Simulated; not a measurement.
Start of a relaxation of (Al,Ga,In)As alloy cell Al3Ga3In2As8 (zinc blende start), prepared with a machine-learned potential:

```yaml
crystal:
  lattice:
    - [-5.85523, 5.85630, 5.85580]
    - [5.85542, -5.85649, 5.85617]
    - [5.85508, 5.85634, -5.85598]
  atoms:
    - { symbol: Al, position: [0.00008, 0.24921, 0.74659] }
    - { symbol: Al, position: [0.00095, 0.49761, 0.50110] }
    - { symbol: In, position: [0.99993, 0.74713, 0.24783] }
    - { symbol: Ga, position: [0.24476, 0.99412, 0.74924] }
    - { symbol: Ga, position: [0.99903, 0.00062, 0.99848] }
    - { symbol: Al, position: [0.24494, 0.25312, 0.49922] }
    - { symbol: Al, position: [0.24878, 0.49847, 0.24859] }
    - { symbol: Ga, position: [0.50121, 0.75224, 0.75253] }
    - { symbol: Ga, position: [0.24743, 0.74773, 0.99561] }
    - { symbol: In, position: [0.50361, 0.00039, 0.50361] }
    - { symbol: In, position: [0.49983, 0.25271, 0.25341] }
    - { symbol: Al, position: [0.74944, 0.50010, 0.74956] }
    - { symbol: In, position: [0.49637, 0.50070, 0.99650] }
    - { symbol: Ga, position: [0.75279, 0.75102, 0.50484] }
    - { symbol: Al, position: [0.75752, 0.00798, 0.25281] }
    - { symbol: Ga, position: [0.75397, 0.24812, 0.00020] }
    - { symbol: As, position: [0.23411, 0.49689, 0.99928] }
    - { symbol: As, position: [0.24822, 0.74643, 0.74629] }
    - { symbol: As, position: [0.25037, 0.01544, 0.51338] }
    - { symbol: As, position: [0.50047, 0.23663, 0.98662] }
    - { symbol: As, position: [0.23635, 0.25064, 0.25079] }
    - { symbol: As, position: [0.50029, 0.49900, 0.73503] }
    - { symbol: As, position: [0.49735, 0.73454, 0.49878] }
    - { symbol: As, position: [0.74918, 0.99782, 0.99984] }
    - { symbol: As, position: [0.50119, 0.98631, 0.23632] }
    - { symbol: As, position: [0.76595, 0.26525, 0.76269] }
    - { symbol: As, position: [0.76596, 0.51237, 0.51424] }
    - { symbol: As, position: [0.99838, 0.74975, 0.98578] }
    - { symbol: As, position: [0.74974, 0.76463, 0.26358] }
    - { symbol: As, position: [0.99986, 0.00391, 0.75207] }
    - { symbol: As, position: [0.00006, 0.25140, 0.50156] }
    - { symbol: As, position: [0.00186, 0.48776, 0.25361] }
```

The numbers are results of PBE (plane waves to 420 eV, PAW), not measurements. Scalar-relativistic, without spin–orbit coupling. Its k-point mesh 3×3×3, Fermi–Dirac width 0.01 eV.

Held fixed: nothing of the cell; free forces relaxed under 0.03 eV/Å.

Task: What does it relax into, and how much energy is released?

Result: The energy falls by 0.065 eV, and the end has space group P1.

```yaml
crystal:
  lattice:
    - [-5.84862, 5.84031, 5.84224]
    - [5.84904, -5.84042, 5.84278]
    - [5.85261, 5.84442, -5.84235]
  atoms:
    - { symbol: Al, position: [0.00008, 0.25166, 0.75108] }
    - { symbol: Al, position: [0.00337, 0.49925, 0.50321] }
    - { symbol: In, position: [0.00030, 0.75009, 0.25015] }
    - { symbol: Ga, position: [0.24758, 0.99714, 0.75019] }
    - { symbol: Ga, position: [0.99634, 0.99996, 0.99588] }
    - { symbol: Al, position: [0.24542, 0.25434, 0.50041] }
    - { symbol: Al, position: [0.24487, 0.49478, 0.24988] }
    - { symbol: Ga, position: [0.50030, 0.74905, 0.74886] }
    - { symbol: Ga, position: [0.24586, 0.74545, 0.99099] }
    - { symbol: In, position: [0.50420, 0.00045, 0.50372] }
    - { symbol: In, position: [0.50015, 0.25049, 0.25101] }
    - { symbol: Al, position: [0.75477, 0.50503, 0.74996] }
    - { symbol: In, position: [0.49591, 0.50006, 0.99573] }
    - { symbol: Ga, position: [0.75440, 0.75474, 0.50892] }
    - { symbol: Al, position: [0.75285, 0.00270, 0.25034] }
    - { symbol: Ga, position: [0.75404, 0.24522, 0.99953] }
    - { symbol: As, position: [0.23551, 0.49809, 0.00050] }
    - { symbol: As, position: [0.25051, 0.74735, 0.74550] }
    - { symbol: As, position: [0.25141, 0.01529, 0.51273] }
    - { symbol: As, position: [0.50184, 0.23882, 0.98819] }
    - { symbol: As, position: [0.23555, 0.24632, 0.24837] }
    - { symbol: As, position: [0.50113, 0.50011, 0.73621] }
    - { symbol: As, position: [0.49783, 0.73560, 0.49888] }
    - { symbol: As, position: [0.74871, 0.99509, 0.99776] }
    - { symbol: As, position: [0.49873, 0.98549, 0.23623] }
    - { symbol: As, position: [0.76447, 0.26498, 0.76278] }
    - { symbol: As, position: [0.76539, 0.51214, 0.51128] }
    - { symbol: As, position: [0.00087, 0.75337, 0.98922] }
    - { symbol: As, position: [0.74872, 0.76185, 0.26304] }
    - { symbol: As, position: [0.00198, 0.00558, 0.75336] }
    - { symbol: As, position: [0.99788, 0.25118, 0.50284] }
    - { symbol: As, position: [0.99903, 0.48835, 0.25326] }
```
